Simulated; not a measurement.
Most stable of the computed structures of the (112) surface of silicon against the chemical potentials. Δμ(H) counts from half an H2 molecule at 0 K. Candidates: 1 pair of surface atoms bonded, H on every dangling bond (like top atoms buckled by 0.4 Å); 1 pair of surface atoms bonded, no caps; 1 pair of surface atoms bonded, H on all but both atoms of one pair (paired Si at depth 0.0 Å); unpaired: 0 pairs of surface atoms bonded, no caps (1 Si–Si bonds formed; like top atoms buckled by 0.6 Å) [spin, 2.0 μB a cell]. Reservoirs: Si: silicon. These are constructed structures in small cells; real faces may alloy, dewet or reconstruct in larger ones, and not all known structures of the face are among them. Slabs of about 15 Å with all that they carry, Fermi-Dirac smearing of 0.025 eV. Bottom of the slabs: built like the top, H on every dangling bond, free. Relaxed from the named starts with such symmetry as they have, on meshes of like density; energies extrapolated to zero smearing; no spin-orbit coupling, no U. Spin-polarised runs, if any, are marked in brackets, and their order is one that fits the cell; the others ran without spin.

Method: PBE (plane waves to 420 eV, PAW).

```tsv
Δμ(H) (eV)	lowest structure
-2.0	?
-1.5	?
-1.0	?
-0.5	1 pair of surface atoms bonded, H on every dangling bond
0.0	1 pair of surface atoms bonded, H on every dangling bond
```

Problem. Some entries are withheld; supply them.

Solution. 
- -2.0, lowest structure: 1 pair of surface atoms bonded, no caps
- -1.5, lowest structure: 1 pair of surface atoms bonded, no caps
- -1.0, lowest structure: 1 pair of surface atoms bonded, no caps
